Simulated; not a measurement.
**A computed series for ZnCu2SnS4: response to strain**

Take ZnCu$_{2}$SnS$_{4}$ (space group I-4, No. 82; a = 5.317 Å, c = 10.643 Å) as the base.

Strains are applied to the cell and any free atomic positions relax.

The values are results of DFT with LDA, PAW potentials and a 420 eV plane-wave cutoff, spin-orbit coupling left out, not measurements.

Notes on the quantities. pressure: mean of the normal stresses, compression positive.

```csv
isotropic strain (%),pressure (GPa)
-3,10.0
-2.25,7.1
-1.5,?
-0.75,2.1
0,0.0
```

Question: Fit P = P₀ − Bδ + Cδ² with δ = (1 + ε)³ − 1 to the rows shown and predict the withheld row.

Answer: Least squares on the printed values gives P₀ = 0.0 GPa, B = 86.5 GPa (at held cell shape), C = 320 GPa (largest residual 0.0 GPa); this predicts 4.5 GPa, and the run gives 4.4 GPa, in agreement.

No phonon test of stability was made. The final runs are not spin-polarised.
